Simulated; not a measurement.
Base system: MgTe in the wurtzite structure (space group P6_3mc, No. 186; a = 4.608 Å, c = 7.501 Å).

(Cell as relaxed with PBE.)

Levels (PAW): PBE (420 eV, no SOC); PBEsol (420 eV, no SOC).

Each level relaxes its own structure.

```json
[
 {"quantity": "volume per atom", "PBE": "34.49 Å³", "PBEsol": "?"},
 {"quantity": "lattice parameter a", "PBE": "4.608 Å", "PBEsol": "?"},
 {"quantity": "lattice parameter c", "PBE": "7.501 Å", "PBEsol": "?"}
]
```

### Question
What does PBEsol give?

### Answer

- volume per atom, PBEsol: 33.39 Å³
- lattice parameter a, PBEsol: 4.561 Å
- lattice parameter c, PBEsol: 7.413 Å

PBE's volume per atom lies 1.10 Å³ above PBEsol's (3.3 %); PBE's lattice parameter a lies 0.0475 Å above PBEsol's (1.0 %); PBE's lattice parameter c lies 0.088 Å above PBEsol's (1.2 %). Neither level is exact; PBEsol is the comparison here, not a measurement.

No phonon test of stability was made.
